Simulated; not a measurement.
Output of an unnamed-code run (abridged):

```
WARN output.stress: scf.convergence.dr2_threshold = 1e-7 eV (the SCF's general default) is looser than the 5e-10 eV advised for a printed stress (1e-10 eV for …
WARN output.stress: scf.exx.energy_threshold = 1e-6 eV is looser than the 5e-8 eV advised for a stress under a hybrid functional (1e-8 eV for each atom of the …
WARN dft: RAYON_NUM_THREADS=1 ignored (pool sized by the plan → 1); use --threads N
Pseudopotentials: kind: paw
Pseudopotential: K, paw, valence charge 9
Pseudopotential: Nb, paw, valence charge 13
Pseudopotential: O, paw, valence charge 6
davidson cushion auto → on  (no smearing: the cushion is to keep the highest requested band from converging to the state above it …
Crystal: 5 atoms, lattice volume = 66.192 Å³
Basis set: ecut = 420.4159175005146 eV, 1325 PW (Γ), exchange–correlation on 54×54×60 points (8 copies of the dense FFT grid, shifted against one another)
Bands: 25, of which v1, the nominal top of the filled ones, is band 20 counted from 1 (19 counted from 0)
Symmetry: 8 space group operations
Space group: P4mm (ITA 99), of the structure as read, at distance tolerance 4.0e-5 Å
k-points: 6 of 64 (time reversal used)
PAW frozen core: K, regenerated for the run's functional, and the local potential with it
PAW frozen core: Nb, regenerated for the run's functional, and the local potential with it
PAW frozen core: O, regenerated for the run's functional, and the local potential with it
Initial density: superposition of atomic densities (chi_scale 0.1, normalization cell, long waves kept (reshape's long-wave potential 0.00 eV rms))
Initial wavefunctions: pseudopotential atomic-orbital guess
Eigensolver: davidson
Functional: x = pbe(κ = 0.804, μ = 0.2195149727645171), c = pbe(β = 0.06672455060314922), warm-up for x = 0.75 pbe(κ = 0.804, μ = 0.2195149727645171) + 0.25 exact, c = pbe(β = 0.06672455060314922)
   [... inner SCF lines left out ...]
SCF 1 stopped early in 6 iterations: F = -7797.626416 eV  dr2 = 3.38e-4
Functional: x = 0.75 pbe(κ = 0.804, μ = 0.2195149727645171) + 0.25 exact, c = pbe(β = 0.06672455060314922)
Exchange kernel: α = 0.2500, full range, Wigner–Seitz truncation, v(0) = 8972.3293 eV·Å³, q-mesh 4×4×4, nearest image of the exchange supercell L = 16.05 Å, …
SCF 2 stopped early in 7 iterations: F = -7800.047656 eV  dr2 = 5.31e-6
hybrid outer 1: dexx = +3.116e-2 eV, tail = 6.16e-5 eV
Exchange kernel: α = 0.2500, full range, Wigner–Seitz truncation, v(0) = 8972.3293 eV·Å³, q-mesh 4×4×4, nearest image of the exchange supercell L = 16.05 Å, …
SCF 3 converged in 6 iterations: F = -7800.047377 eV  dr2 = 3.93e-10
hybrid outer 2: dexx = +1.561e-6 eV, tail = 2.52e-8 eV, Δε = 3.94e-3 eV (about 8.90e-5 eV left of the loop's levels), ΔF = 2.36e-2 eV/Å (tail 2.52e-3)
Exchange kernel: α = 0.2500, full range, Wigner–Seitz truncation, v(0) = 8972.3293 eV·Å³, q-mesh 4×4×4, nearest image of the exchange supercell L = 16.05 Å, …
SCF 4 converged in 2 iterations: F = -7800.047377 eV  dr2 = 4.75e-10
hybrid outer 3: dexx = +1.106e-9 eV, tail = 1.01e-9 eV, Δε = 7.91e-5 eV (about 1.65e-5 eV left of the loop's levels), ΔF = 3.03e-4 eV/Å (tail 5.03e-4)
hybrid SCF converged: 3 outer / 15 inner (+6 warm-up), last move |dexx| = 1.11e-9 eV, tail = 1.01e-9 eV
Stability not checked (fock_operator)
Free energy (F): -7800.047377 eV
Frozen-core exchange: fock
Harris-Foulkes:  -7800.047377 eV  (|F-HF|=8.73e-11)
Internal energy: -7800.047377 eV  (E = F + TS)
E sigma→0 (E₀):  -7800.047377 eV
Fermi energy:    6.330154 eV
--- Per-component energies (eV) ---
  E_band       = -337.282921
  E_kinetic    = 1133.690972
  E_local      = -2364.868308  (includes V_loc(G=0)·N_el)
  E_nonlocal   = 252.163039
  E_hartree    = 825.068230
  E_xc         = -399.175505
  E_vxc        = -495.009685  (∫ρ·V_xc dr)
  E_exx        = -134.888212  (= α·E_x^exact, valence–valence)
  E_paw        = -4334.609583  (= ΣΔE_a)
  E_vpaw       = -243.621162  (= ΣTr[D̂ρ^β])
  E_aug_tail   = 0.002273  (compensation charges beyond the density's cutoff)
  E_ewald      = -2776.812643
  E_core_change = -0.617640  (= ΣΔE_core)
  E_smearing   = -0.000000  (= −TS)
  E_closure    = -0.000000  (closes the sum)
  Σ components = -7800.047377   (vs F -7800.047377, Δ=-9.09e-13)
--- Forces (eV/Å), atoms counted from 1 ---
  atom   1  K     -0.00000000    -0.00000000     0.00202247
  atom   2  Nb     0.00000000    -0.00000000     0.52406853
  atom   3  O      0.00000000     0.00000000     0.18410215
  atom   4  O      0.00000000     0.00000000     0.18410215
  atom   5  O     -0.00000000    -0.00000000    -0.89428328
  max |Σ_I F_I| component: 1.20e-5 eV/Å
--- Stress (GPa, compression-positive) ---
       -6.513692       0.000000      -0.000000
        0.000000      -6.513692       0.000000
       -0.000000       0.000000      -6.744775
  P = ⅓ Tr σ = -6.5907 GPa (-65.907 kbar)
  The stress holds the Pulay correction. Without it, at fixed plane waves, as pw.x and ABINIT print it: P = -6.7829 GPa
--- Band table (eV; the first three rows and the last of 6) ---
  k-point 0: bands = ["-51.8860", "-26.6143", "-26.5029", "-26.5021", "-22.7979", "-12.0840", "-11.6382", "-11.6333", "-4.9949", "-4.9947", "-4.9188", "3.4603", "3.5503", "3.5708", "4.4453", "4.4488", "4.8600", "5.3733", "5.4145", "5.6206", [...]
  k-point 1: bands = ["-51.8852", "-26.6925", "-26.4985", "-26.4981", "-22.7849", "-11.9976", "-11.6172", "-11.1180", "-4.9973", "-4.9542", "-4.8823", "1.4994", "3.0199", "3.1651", "3.9282", "4.1139", "4.8890", "5.1251", "5.3804", "5.5301", [...]
  k-point 2: bands = ["-51.8847", "-26.6098", "-26.6060", "-26.4966", "-22.7822", "-12.0024", "-11.6166", "-10.9733", "-4.9930", "-4.9622", "-4.8885", "1.4770", "3.1483", "3.4505", "3.7079", "3.7978", "4.5528", "5.1419", "5.3299", "5.4570", [...]
  k-point 5: bands = ["-51.8824", "-26.6798", "-26.5954", "-26.5953", "-22.7654", "-11.1419", "-10.9816", "-10.9341", "-5.1683", "-5.1521", "-5.0590", "1.2941", "1.3701", "2.0265", "2.5077", "2.6654", "2.7007", "6.0571", "6.1273", "6.3302", [...]
```

The structure:

```xyz
5
Lattice="4.0130 0.0000 0.0000 0.0000 4.0130 0.0000 0.0000 0.0000 4.1103" Properties=species:S:1:pos:R:3 pbc="T T T"
K      2.0065     2.0065     2.0549
Nb     0.0000     0.0000     0.0613
O      2.0065     0.0000     4.0040
O      0.0000     2.0065     4.0040
O      0.0000     0.0000     1.9386
```

Question: Write an input that gives this output.

Answer: Other spellings and defaults could give the same log, and not every line can be read from it. The input that was run (DFT, PBE0, plane waves, PAW files made with PBE):

Unnamed-code input:
```yaml
# KNbO3
crystal:
  lattice:
    - [4.012970, 0.000000, 0.000000]
    - [0.000000, 4.012970, 0.000000]
    - [0.000000, 0.000000, 4.110290]
  atoms:
    - { symbol: K, position: [0.500000, 0.500000, 0.499950] }
    - { symbol: Nb, position: [0.000000, 0.000000, 0.014920] }
    - { symbol: O, position: [0.500000, 0.000000, 0.974140] }
    - { symbol: O, position: [0.000000, 0.500000, 0.974140] }
    - { symbol: O, position: [0.000000, 0.000000, 0.471650] }
basis:
  ecutwfc: 30.9 Ry
kpoints:
  mp_grid: { grid: [4, 4, 4], shift: [0.5, 0.5, 0.5] }
hamiltonian:
  xc: pbe0
  pseudopotentials: { paw: { folder: ./paw }, kind: paw }
scf:
  occupations: { method: fixed }
output:
  forces: true
  eigenvalues: true
  stress: true
```

The starting cell comes from a database of computed structures (which also holds hypothetical and non-ambient phases and stackings), without a prior relaxation at this level. With a pressure of about -7 GPa the cell is away from its equilibrium volume at this level. The unnamed code's pressure includes its estimate of the finite-basis (Pulay) stress. Another mesh or the band path of this cell gives a smaller gap than this shifted mesh, which leaves out Γ, so band edges read from this run are not converged in the mesh.

The unnamed code is a quantum-chemistry and plane-wave program.
